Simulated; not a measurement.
A bare Pt wire along [100], 9 atoms a period, stretched and compressed along its axis from its relaxed period of 2.649 Å, atoms relaxed at each length.

Level of theory: PBE (plane waves to 420 eV, PAW). Mesh 1×1×16. No spin polarisation, so a magnetic state wasn't tested. One-dimensional wire in a cell 15 Å wide. An idealised model, cut from fcc Pt along [100]. On relaxing it collapsed along its axis to a period far shorter than the bulk's [100] repeat and widened, so the wire strained here is no longer fcc but has a body-centred tetragonal arrangement. Only distortions within the start's symmetry and period were free. Values not marked SOC lack spin–orbit coupling. Buckling under compression is shut out by symmetry and the short period. Energies are free energies at a Fermi–Dirac width of 0.05 eV, from the unstrained cell.

| strain (%) | energy (meV a period) | axial force (nN) |
|---|---|---|
| -3.0 | +206 | -8.92 |
| -1.5 | +48 | -4.04 |
| 0.0 | 0 | 0.00 |
| +1.5 | +41 | +3.13 |
| +3.0 | [?] | [?] |
| +6.0 | [?] | [?] |

Q: Fill in the missing entries.

A: 
- +6.0, energy (meV a period): +494
- +6.0, axial force (nN): +8.09
- +3.0, energy (meV a period): +149
- +3.0, axial force (nN): +5.45
